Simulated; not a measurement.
MgO, alloy series

Consider MgO in the rock salt structure (space group Fm-3m, No. 225; a = 4.214 Å).

The other end (x = 1) is CaO in the rock salt structure (space group Fm-3m, No. 225): 13.54 Å³/atom, gap 3.54 eV.

Ca replaces a fraction x of Mg; each row is one arrangement (x, atoms in the cell, starting space group or random), fully relaxed.

The values are results of plane-wave PAW DFT at the PBEsol level (unnamed code 420 eV), scalar-relativistic without spin-orbit coupling, not measurements.

```csv
Ca fraction x,volume per atom (Å³/atom)
0,9.355
"0.25 (P4/mmm, 8 atoms)",10.606
"0.25 (R-3m, 8 atoms)",10.370
"0.5 (I4_1/amd, 8 atoms)",11.592
"0.5 (Pmmn, 8 atoms)",11.500
"0.5 (R-3m, 4 atoms)",11.415
"0.667 (Immm, 6 atoms)",12.221
"0.75 (Pm-3m, 8 atoms)",?
1,13.541
```

Fit V(x) = (1 − x) V(0) + x V(1) − b x(1 − x) with the ends held (b = 0 is Vegard's rule) to the rows shown and predict the withheld row.

Least squares on the printed values gives b = -0.29 Å³/atom, against 12.495 Å³/atom from the straight line alone (largest residual 0.150 Å³/atom); this predicts 12.549 Å³/atom, and the run gives 12.687 Å³/atom, 0.138 higher.

These are small ordered cells, not random alloys; other orderings at the same x differ. No phonon test of stability was made.
